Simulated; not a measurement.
Take Cu3N (space group Pm-3m, No. 221) as the base.

```
CELL_PARAMETERS angstrom
      3.76491     0.00000     0.00000
      0.00000     3.76491     0.00000
      0.00000     0.00000     3.76491
ATOMIC_POSITIONS crystal
  N  0.00000 0.00000 0.00000
  Cu 0.50000 0.00000 0.00000
  Cu 0.00000 0.00000 0.50000
  Cu 0.00000 0.50000 0.00000
```

Cartesian axes are those of the cell as printed.

All numbers come from PBEsol/PAW, without spin-orbit coupling.

Before the change:

* **Valley order**: M along ⟨110⟩ 0.02 eV; Γ 1.10 eV
* **Shortest interatomic distance**: 1.882 Å

Now apply this change: uniaxial stress, 0.5 GPa tension along x, with the cell and atoms free to relax against it.

Question: Predict the new valley order.

Answer: The valley order (the lowest conduction-band minima on the path, energy above the VBM, named in the base's zone) changes from M along ⟨110⟩ 0.02 eV; Γ 1.10 eV to M along [101] 0.02 eV; M along [011] 0.02 eV; Γ 1.09 eV.

Question: Predict the new shortest interatomic distance.

Answer: The shortest interatomic distance remains 1.882 Å.

Load acts through the strain it causes; cell and atoms are relaxed under it. Stability under load was not tested beyond the relaxation. The final runs are not spin-polarised.
